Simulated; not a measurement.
# BaHCl with two functionals, pressure −1 GPa

The reference is BaHCl (space group P4/nmm, No. 129; a = 4.4182 Å, c = 7.2675 Å).

(Cell as relaxed with PBE.)

Levels (PAW): PBE (420 eV, no SOC); r2SCAN (500 eV, spin-orbit coupling left out).

Each level relaxes its own structure.

| base | PBE | r2SCAN |
|---|---|---|
| volume per atom | 23.64 Å³ | 23.35 Å³ |
| lattice parameter a | 441.8 pm | 440.0 pm |
| band gap | 3.46 eV | 3.79 eV |

One thing is altered: hydrostatic tension (pressure −1 GPa).

| quantity | PBE | r2SCAN |
|---|---|---|
| band gap | 3.56 eV | ___ |
| electron mass | 0.87 mₑ along k, 0.51 mₑ across (at Z) | ___ |
| shift of the gap caused by the change | +0.10 eV | ___ |
| c/a ratio | 1.654 | ___ |

Question: Given the PBE results, estimate those of r2SCAN.

Answer: 
- band gap, r2SCAN: 3.88 eV
- electron mass, r2SCAN: 0.81 mₑ along k, 0.49 mₑ across (at Z)
- shift of the gap caused by the change, r2SCAN: +0.09 eV
- c/a ratio, r2SCAN: 1.652

PBE's band gap lies 0.32 eV below r2SCAN's; PBE's c/a ratio lies 0.0026 above r2SCAN's. Neither level is exact; r2SCAN is the comparison here, not a measurement.

Load acts through the strain it causes; cell and atoms are relaxed under it. Effective masses come from finite differences of ±0.01 Å⁻¹. Along k means along the line from Γ to the band edge. Stability against distortions was not tested.
